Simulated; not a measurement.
Cost and result by functional for the adsorption energy of O on monolayer 1H MoS2, one in a 3x3 cell, started at the site 'top S', in the program (plane waves, PAW). Single points on the PBE structure, on one kind of machine; costs are rough ratios of the slab run's core time (references not counted) to the cheapest single point. r2SCAN's cost holds its higher cutoff (500 against 420 eV). Differences are taken against r2SCAN for comparison alone: no measured value is at hand, so the table doesn't rank accuracy. The points keep PBE's geometry, so relaxation under the other functionals is left out.

Host crystal: monolayer 1H MoS2, with a band gap (PBE, scalar-relativistic without spin-orbit coupling).

Slab: 28 atoms; k 2x2x1, smearing 0.01 eV, dipole-corrected; 1 atoms held, the rest relaxed; held to the part of the start's symmetry that mesh and held atoms allow; spin-polarised, no spin-orbit, no U, no dispersion correction. The starting moment vanished. At the end it is bonded to S. In PBE it is, or lies within 0.03 eV of, the lowest of the starts that converged. These notes are the PBE run's. r2SCAN: The program's check for a lower electronic state was not made. Adsorption energies are against ½ O2(g). A negative adsorption energy means that the adsorbate is more stable on the surface than in its reference.

```
functional                     relative cost  adsorption energy (eV)  less r2SCAN (eV)
-----------------------------  -------------  ----------------------  ----------------
RPBE                                       1                   -0.30              0.20
r2SCAN                                     2                   -0.50              0.00
PBE (the relaxed run's value)              –                   -0.48              0.02
```

The values span 0.20 eV, while the single points' costs differ by a factor of roughly 2. Differences are of unrounded values.

The program is a code for electronic structure.
